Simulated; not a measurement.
System: rock-salt ZnO (high-pressure phase). Method: PBE-D3(BJ) (PAW).

Numerical settings: plane-wave cutoff 520 eV, 14×14×14 k mesh, Fermi–Dirac smearing 0.01 eV, scalar-relativistic PAW data made under PBE.

A third-order Birch–Murnaghan fit to the energies gives V0 = 9.889 Å³/atom, B0 = 176 GPa, B′ = 4.5.

| V (Å³/atom) | P (GPa) |
|---|---|
| 9.296 | ? |
| 9.493 | ? |
| 9.691 | ? |
| 9.889 | 0.00 |
| 10.087 | -3.33 |
| 10.285 | -6.32 |
| 10.482 | ? |

**Question.** Estimate the withheld pressures from this fit; the answers are the runs' own values.

**Answer.** 
- 9.296, P (GPa): 12.53
- 9.493, P (GPa): 7.88
- 9.691, P (GPa): 3.72
- 10.482, P (GPa): -8.99

The formula P = (3/2) B0 (x^(7/3) − x^(5/3)) [1 + (3/4)(B′ − 4)(x^(2/3) − 1)] with x = V0/V meets the computed pressures within 0.02 GPa when these rounded values are put in.

Note: the relaxation could not lower the start's symmetry, so the cell can be a saddle point above a distorted one.

The computed numbers hold no vibrational or temperature effects.
